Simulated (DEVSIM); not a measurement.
**abrupt In0.49Ga0.51P p-n junction**

Device: abrupt In0.49Ga0.51P p-n junction, at 300 K.

| layer (left to right) | material | thickness (μm) | Nd (cm⁻³) | Na (cm⁻³) | τn (s) | τp (s) |
|---|---|---|---|---|---|---|
| 1 | In0.49Ga0.51P | 0.610 | - | 1.6e17 | 3.6e-8 | 1.2e-9 |
| 2 | In0.49Ga0.51P | 84.0 | 1.3e16 | - | 1.2e-9 | 1.2e-9 |

Left contact: ohmic. Right contact: ohmic. Voltage is applied to the left contact. Recombination: SRH at mid-gap, radiative. Mobility is constant in doping.

Constants are typed, rounded textbook-type inputs, not results; the design itself was drawn at random and stands for no fabricated device. Values at 300 K.

```tsv
parameter	In0.49Ga0.51P
gap (eV)	1.89
affinity (eV)	4
permittivity	11.8
Nc (cm⁻³)	9e17
Nv (cm⁻³)	1.3e19
μn (cm²/Vs)	1500
μp (cm²/Vs)	80
B (cm³/s)	1e-10
```

Model (solved in DEVSIM): 1D drift-diffusion, Boltzmann statistics, complete ionisation; no tunnelling, impact ionisation, image-force lowering or self-heating.

- Potential step across the device at zero bias: 1.667 V
- Largest field in the device at zero bias: 77000 V/cm
- Dark forward voltage at 1 A/cm²: 1.459 V
- Dark forward voltage at 100 A/cm²: 1.856 V

Dark forward current:

(V (V), J (A/cm²)): (0.05, 8.3e-14); (0.15, 8.2e-13); (0.20, 2.3e-12); (0.30, 1.6e-11); (0.40, 1.2e-10); (0.50, 8.6e-10); (0.55, 2.3e-9); (0.65, 1.7e-8); (0.75, 1.2e-7); (0.80, 3.4e-7); (0.90, 2.5e-6); (1.00, 1.9e-5); (1.05, 5.2e-5); (1.15, 0.00041); (1.25, 0.0035); (1.35, 0.040); (1.40, 0.16); (1.50, 3.3); (1.60, 21); (1.65, 35); (1.75, 65); (1.85, 98); (1.90, 120); (2.00, 150); (2.10, 180); (2.20, 220); (2.25, 240); (2.35, 270)

Small-signal capacitance in reverse bias (quasi-static):

```json
[
 {"V (V)": "-0.1", "C (nF/cm²)": "24.2"},
 {"V (V)": "-0.25", "C (nF/cm²)": "23.2"},
 {"V (V)": "-0.5", "C (nF/cm²)": "21.8"},
 {"V (V)": "-0.75", "C (nF/cm²)": "20.6"},
 {"V (V)": "-1", "C (nF/cm²)": "19.6"},
 {"V (V)": "-1.5", "C (nF/cm²)": "18.0"},
 {"V (V)": "-2", "C (nF/cm²)": "16.7"},
 {"V (V)": "-2.5", "C (nF/cm²)": "15.6"},
 {"V (V)": "-3.25", "C (nF/cm²)": "14.4"},
 {"V (V)": "-4", "C (nF/cm²)": "13.4"},
 {"V (V)": "-5", "C (nF/cm²)": "12.3"}
]
```
